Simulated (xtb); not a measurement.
xtb 6.7.1, GFN1-xTB: B(Cl)(Et)(OEt) (CCOB(Cl)CC), 17 atoms. The geometry is a generated start, not checked to be a minimum at this level.

| Quantity | Result |
|---|---|
| run flags | --grad |
| method | GFN1-xTB |
| --acc | 1 (default) |
| --etemp (K) | 300 (default) |
| basis functions | 54 |
| valence electrons | 42 |

```xyz
17

B      0.4866    -0.1347     0.4764
Cl     0.3209    -0.2189     2.2284
C      1.7117    -0.8696    -0.2302
C      1.9532    -2.2987     0.2673
H      2.6203    -0.2891    -0.0480
H      1.5640    -0.8819    -1.3109
H      1.0916    -2.9268     0.0531
H      2.1187    -2.3034     1.3418
H      2.8235    -2.7306    -0.2199
O     -0.3887     0.5495    -0.2392
C     -1.5031     1.2715     0.2692
C     -2.2383     1.9364    -0.8826
H     -2.1622     0.5787     0.8036
H     -1.1452     2.0204     0.9847
H     -2.5949     1.1858    -1.5830
H     -3.0864     2.4983    -0.5007
H     -1.5715     2.6131    -1.4101
```

One run each on 1 thread. Values of broydamp tried: 0.02, 0.05, 0.1, 0.2, 0.4 (default), 0.6, 0.8, 1.

Which value of broydamp needs the fewest SCC iterations, and what happens away from it?

Fewest SCC iterations, within one of each other: 0.4 (default) with 10, 0.6 with 9. The count rises to 20 at 0.02. All converge to one solution.

| broydamp | SCC iterations | end |
|---|---|---|
| 0.02 | 20 | same solution |
| 0.05 | 18 | same solution |
| 0.1 | 15 | same solution |
| 0.2 | 14 | same solution |
| 0.4 (default) | 10 | same solution |
| 0.6 | 9 | same solution |
| 0.8 | 11 | same solution |
| 1 | 13 | same solution |
